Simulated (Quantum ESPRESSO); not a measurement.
**A self-consistent single point of Mg14CuBi (Amm2, 16 atoms in the cell) with Quantum ESPRESSO**

Computed with PBEsol, SSSP 1.1.2 efficiency (PBE) pseudopotentials (plane waves; Quantum ESPRESSO 7.5).

This input was run:

```fortran
&control
  calculation = 'scf'
  prefix = 'mg14cubi'
  outdir = './out'
  pseudo_dir = './'
  tprnfor = .true.
  tstress = .true.
/
&system
  ibrav = 0
  nat = 16
  ntyp = 3
  ecutwfc = 50
  ecutrho = 400
  occupations = 'smearing'
  smearing = 'cold'
  degauss = 0.0036749
  input_dft = 'pbesol'
/
&electrons
  conv_thr = 1e-10
  mixing_beta = 0.7
/
ATOMIC_SPECIES
Mg    24.3050  Mg.pbe-n-kjpaw_psl.0.3.0.UPF
Cu    63.5460  Cu_pbe_v1.2.uspp.F.UPF
Bi   208.9804  Bi_pbe_v1.uspp.F.UPF
ATOMIC_POSITIONS crystal
Mg    0.00000000    0.16636000    0.16636000
Mg    0.00000000    0.66607000    0.66607000
Mg    0.50000000    0.16542000    0.66662000
Mg    0.50000000    0.66662000    0.16542000
Mg    0.00000000    0.16829000    0.66667000
Mg    0.00000000    0.66667000    0.16829000
Mg    0.25170000    0.32653000    0.84015000
Mg    0.74830000    0.84015000    0.32653000
Mg    0.74830000    0.32653000    0.84015000
Mg    0.25170000    0.84015000    0.32653000
Mg    0.25437000    0.33074000    0.33074000
Mg    0.74563000    0.33074000    0.33074000
Mg    0.24310000    0.83548000    0.83548000
Mg    0.75690000    0.83548000    0.83548000
Cu    0.50000000    0.16661000    0.16661000
Bi    0.50000000    0.66817000    0.66817000
K_POINTS automatic
3 4 4  0 0 0
CELL_PARAMETERS angstrom
  10.18094900     0.00000000     0.00000000
   0.00000000     3.08900000     5.35867100
   0.00000000    -3.08900000     5.35867100
```

Output, abridged:

```
     file Mg.pbe-n-kjpaw_psl.0.3.0.UPF: wavefunction(s)  3S renormalized

     Message from routine setup:
     using ibrav=0 with symmetry is DISCOURAGED, use correct ibrav instead
     G-vector sticks info
     --------------------
     sticks:   dense  smooth     PW     G-vecs:    dense   smooth      PW
     Sum        7165    3591    991               307355   108729   16073

     bravais-lattice index     =            0
     lattice parameter (alat)  =      19.2392  a.u.
     unit-cell volume          =    2274.5205 (a.u.)^3
     number of atoms/cell      =           16
     number of atomic types    =            3
     number of electrons       =        62.00
     number of Kohn-Sham states=           37
     kinetic-energy cutoff     =      50.0000  Ry
     charge density cutoff     =     400.0000  Ry
     scf convergence threshold =      1.0E-10
     mixing beta               =       0.7000
     number of iterations used =            8  plain     mixing
     Exchange-correlation= PBESOL
                           (   1   4  10   8   0   0   0)

     crystal axes: (cart. coord. in units of alat)
               a(1) = (   1.000000   0.000000   0.000000 )
               a(2) = (   0.000000   0.303410   0.526343 )
               a(3) = (   0.000000  -0.303410   0.526343 )

     reciprocal axes: (cart. coord. in units 2 pi/alat)
               b(1) = (  1.000000  0.000000 -0.000000 )
               b(2) = ( -0.000000  1.647936  0.949951 )
               b(3) = (  0.000000 -1.647936  0.949951 )

     ./Mg.pbe-n-kjpaw_psl.0.3.0.UPF
     Pseudo is Projector augmented-wave + core cor, Zval =  2.0
     Shape of augmentation charge: PSQ
     Using radial grid of 1129 points,  4 beta functions with:
     Q(r) pseudized with 0 coefficients

     ./Cu_pbe_v1.2.uspp.F.UPF
     Pseudo is Ultrasoft + core correction, Zval = 19.0
     Using radial grid of  867 points,  6 beta functions with:
   [... lines left out ...]
        k(    3) = (   0.0000000   0.8239680  -0.4749755), wk =   0.0833333
        k(    4) = (   0.0000000   0.0000000   0.4749755), wk =   0.0833333
        k(    5) = (   0.0000000   1.2359520  -0.2374877), wk =   0.1666667
        k(    6) = (   0.0000000   0.8239680   0.0000000), wk =   0.0833333
        k(    7) = (   0.0000000   0.0000000  -0.9499509), wk =   0.0416667
        k(    8) = (   0.3333333   0.0000000   0.0000000), wk =   0.0833333
        k(    9) = (   0.3333333  -0.4119840   0.2374877), wk =   0.3333333
        k(   10) = (   0.3333333   0.8239680  -0.4749755), wk =   0.1666667
        k(   11) = (   0.3333333   0.0000000   0.4749755), wk =   0.1666667
        k(   12) = (   0.3333333   1.2359520  -0.2374877), wk =   0.3333333
        k(   13) = (   0.3333333   0.8239680   0.0000000), wk =   0.1666667
        k(   14) = (   0.3333333   0.0000000  -0.9499509), wk =   0.0833333

     Dense  grid:   307355 G-vectors     FFT dimensions: ( 125,  75,  75)

     Smooth grid:   108729 G-vectors     FFT dimensions: (  90,  54,  54)

     Initial potential from superposition of free atoms

     starting charge      59.9870, renormalised to      62.0000

     negative rho (up, down):  4.343E-02 0.000E+00
     Self-consistent Calculation

     iteration #  1     ecut=    50.00 Ry     beta= 0.70
     Davidson diagonalization with overlap
     ethr =  1.00E-02,  avg # of iterations =  2.6

     negative rho (up, down):  4.339E-02 0.000E+00

     total energy              =   -1043.11626667 Ry
     estimated scf accuracy    <       4.96126392 Ry

     iteration #  2     ecut=    50.00 Ry     beta= 0.70
     Davidson diagonalization with overlap
     ethr =  8.00E-03,  avg # of iterations =  8.9

     negative rho (up, down):  4.289E-02 0.000E+00

     total energy              =   -1032.52333945 Ry
     estimated scf accuracy    <     243.31522001 Ry

     iteration #  3     ecut=    50.00 Ry     beta= 0.70
     Davidson diagonalization with overlap
     ethr =  8.00E-03,  avg # of iterations =  8.4

     negative rho (up, down):  4.281E-02 0.000E+00

     total energy              =   -1045.91006360 Ry
     estimated scf accuracy    <       6.23963838 Ry

   [... 12 blocks of this kind left out ...]

     iteration # 16     ecut=    50.00 Ry     beta= 0.70
     Davidson diagonalization with overlap
     ethr =  3.42E-12,  avg # of iterations =  7.3

     negative rho (up, down):  4.452E-02 0.000E+00

     total energy              =   -1046.71944690 Ry
     estimated scf accuracy    <          1.9E-10 Ry

     iteration # 17     ecut=    50.00 Ry     beta= 0.70
     Davidson diagonalization with overlap
     ethr =  3.10E-13,  avg # of iterations = 12.4

     negative rho (up, down):  4.452E-02 0.000E+00
     End of self-consistent calculation

          k = 0.0000 0.0000 0.0000 ( 13573 PWs)   bands (ev):

  -107.1954 -64.6063 -64.5991 -64.5933 -17.6098 -17.6085 -17.5967 -17.5902
   -17.5810  -6.3357  -1.5454  -0.8531   0.5242   1.5398   1.7520   2.2642
     2.2737   2.4270   2.4334   2.4641   2.7106   3.0987   3.1603   3.3394
     3.6446   3.6629   3.6717   3.7861   4.1041   4.1382   4.1800   4.2859
     4.7811   4.8386   5.0472   5.0847   5.1187

          k = 0.0000-0.4120 0.2375 ( 13586 PWs)   bands (ev):

  -107.1954 -64.6063 -64.5991 -64.5933 -17.6098 -17.6083 -17.5965 -17.5902
   -17.5806  -6.2775  -1.3089  -0.5473  -0.0402   1.0911   1.2475   1.7712
     1.9239   2.2867   2.3620   2.4596   2.6275   2.6665   2.8870   2.9934
     3.0388   3.5103   3.6779   3.6960   4.2986   4.5104   5.1506   5.5773
     5.6549   5.8339   6.0621   6.1840   6.7519

   [... 12 blocks of this kind left out ...]

     the Fermi energy is     5.3941 ev

!    total energy              =   -1046.71944690 Ry
     estimated scf accuracy    <          6.0E-11 Ry
     smearing contrib. (-TS)   =      -0.00021139 Ry
     internal energy E=F+TS    =   -1046.71923552 Ry

     The total energy is F=E-TS. E is the sum of the following terms:
     one-electron contribution =    -702.20914132 Ry
     hartree contribution      =     373.22098614 Ry
     xc contribution           =    -125.04163132 Ry
     ewald contribution        =    -166.37960805 Ry
     one-center paw contrib.   =    -426.30984096 Ry

     convergence has been achieved in  17 iterations

     negative rho (up, down):  4.452E-02 0.000E+00

     Forces acting on atoms (cartesian axes, Ry/au):

     atom    1 type  1   force =     0.00000000   -0.00000000    0.00139700
     atom    2 type  1   force =     0.00000000    0.00000000   -0.00176482
     atom    3 type  1   force =     0.00000000   -0.00003320   -0.00039193
     atom    4 type  1   force =     0.00000000    0.00003320   -0.00039193
     atom    5 type  1   force =     0.00000000    0.00241137    0.00018197
     atom    6 type  1   force =     0.00000000   -0.00241137    0.00018197
     atom    7 type  1   force =     0.00313967   -0.00098532   -0.00055379
     atom    8 type  1   force =    -0.00313967    0.00098532   -0.00055379
     atom    9 type  1   force =    -0.00313967   -0.00098532   -0.00055379
     atom   10 type  1   force =     0.00313967    0.00098532   -0.00055379
     atom   11 type  1   force =     0.00220615    0.00000000   -0.00036417
     atom   12 type  1   force =    -0.00220615    0.00000000   -0.00036417
     atom   13 type  1   force =    -0.00100278   -0.00000000    0.00087817
     atom   14 type  1   force =     0.00100278    0.00000000    0.00087817
     atom   15 type  2   force =     0.00000000    0.00000000    0.00072057
     atom   16 type  3   force =     0.00000000    0.00000000    0.00125433

     Total force =     0.008790     Total SCF correction =     0.000003

     negative rho (up, down):  4.452E-02 0.000E+00
          total   stress  (Ry/bohr**3)                   (kbar)     P=       16.28
   0.00002501   0.00000000  -0.00000000            3.68        0.00       -0.00
   0.00000000   0.00016023   0.00000000            0.00       23.57        0.00
  -0.00000000  -0.00000000   0.00014669           -0.00       -0.00       21.58

   JOB DONE.
```

The run converged in 17 iterations.

The starting cell comes from a database of computed structures (which also holds hypothetical and non-ambient phases and stackings), without a prior relaxation at this level. Its lattice was rescaled by a random factor within 2.5 % of one. Spin polarisation is off.

Cost on one core of a shared machine: roughly 8 min.
